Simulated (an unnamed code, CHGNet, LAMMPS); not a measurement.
## Ladder of methods for the equilibrium lattice constant a of α-quartz-type GeO2 (metastable phase)

Reference value: 4.987 Å (measured, temperature not stated, no zero-point or thermal correction; as tabulated in Saito and Ono (2011), arXiv:1008.4998).

```json
[
 {"level (code)": "ionic model pedone2006 (rigid ions, LAMMPS)", "value (Å)": "5.386", "difference (%)": "+8.00"},
 {"level (code)": "CHGNet-r²SCAN (CHGNet)", "value (Å)": "4.945", "difference (%)": "-0.84"},
 {"level (code)": "LDA (unnamed code)", "value (Å)": "4.890", "difference (%)": "-1.95"},
 {"level (code)": "PBE (unnamed code)", "value (Å)": "5.092", "difference (%)": "+2.11"},
 {"level (code)": "PBEsol (unnamed code)", "value (Å)": "4.990", "difference (%)": "+0.06"},
 {"level (code)": "PBE-D4 (unnamed code)", "value (Å)": "4.970", "difference (%)": "-0.34"},
 {"level (code)": "rVV10 (unnamed code)", "value (Å)": "4.983", "difference (%)": "-0.08"},
 {"level (code)": "r²SCAN+rVV10 (unnamed code)", "value (Å)": "4.924", "difference (%)": "-1.26"},
 {"level (code)": "PBE0 (unnamed code)", "value (Å)": "5.060", "difference (%)": "+1.46"}
]
```

Leaving aside ionic model pedone2006, which can be fitted to such values or carry a doubt: The reference's temperature isn't stated, so close values are not ranked against it. Off by more than 1.25 % (a bound picked here): LDA (-1.95 %), PBE (+2.11 %), r²SCAN+rVV10 (-1.26 %), PBE0 (+1.46 %).

The measured value isn't corrected to a static lattice, so vibrations enter the comparison. A static lattice is as a rule a little smaller than the measured one.  Cutoffs and k meshes differ between the levels. The unnamed code's density-functional and Hartree–Fock values are scalar-relativistic unless marked +SOC, with PAW data made under PBE.

Empirical potentials (ionic model pedone2006) are fitted to chosen data, which need not cover the solid at hand: agreement can be built in, and what lay outside the fit can be far off. Machine-learned potentials (CHGNet-r²SCAN) are trained on DFT data, which may include these solids.

Differences are worked out from the printed values.

The unnamed code is an electronic-structure program.
